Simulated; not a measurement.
**The (100) surface of fcc Cu in its 1x1 cell, outermost plane spacing 1.81 Å in the ideal cut**

Method: PBE (plane waves to 420 eV, PAW).

Model: 6-atom slab, 9.1 Å thick at the start (thin: gaps and levels are the slab's own), 15x15x1 mesh, Fermi-Dirac 0.1 eV, dipole correction, all atoms relaxed; symmetry of the start imposed; no spin, no spin-orbit, no U.

```yaml
surface energy (mean of both faces): 1.48 J/m²
surface_energy_before_relaxation: 1.50 J/m²
work_function_of_the_top_face: 4.53 eV
energy_released_by_relaxation: 0.011 eV
cost: about 2.2 core-minutes (a rough figure)
```
